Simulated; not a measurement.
A computed series for Pd: response to strain

Take Pd in the fcc (Cu type) structure (space group Fm-3m, No. 225; a = 3.878 Å; relaxed with 0.1 eV smearing) as the base. Axes: x, y, z lie along the cube axes.

Strains are applied to the cell and any free atomic positions relax; under biaxial strain the out-of-plane vector relaxes too.

The values are results of PBEsol (PAW; 420 eV plane waves; no spin-orbit coupling), not measurements.

Candidates:
(a) biaxial strain +2.50 %, plane normal [001], relaxed out of plane
(b) biaxial strain −1.50 %, plane normal [001], relaxed out of plane
(c) biaxial strain −2.50 %, plane normal [001], relaxed out of plane
(d) biaxial strain +1.00 %, plane normal [001], relaxed out of plane
(e) biaxial strain +3.00 %, plane normal [001], relaxed out of plane

Problem. Order them by out-of-plane strain, highest first.

Solution. (c) biaxial strain −2.50 %, plane normal [001], relaxed out of plane (+3.64 %), (b) biaxial strain −1.50 %, plane normal [001], relaxed out of plane (+2.19 %), (d) biaxial strain +1.00 %, plane normal [001], relaxed out of plane (-1.47 %), (a) biaxial strain +2.50 %, plane normal [001], relaxed out of plane (-3.71 %), (e) biaxial strain +3.00 %, plane normal [001], relaxed out of plane (-4.48 %)

Stability against distortions was not tested. All final runs are without spin polarisation.
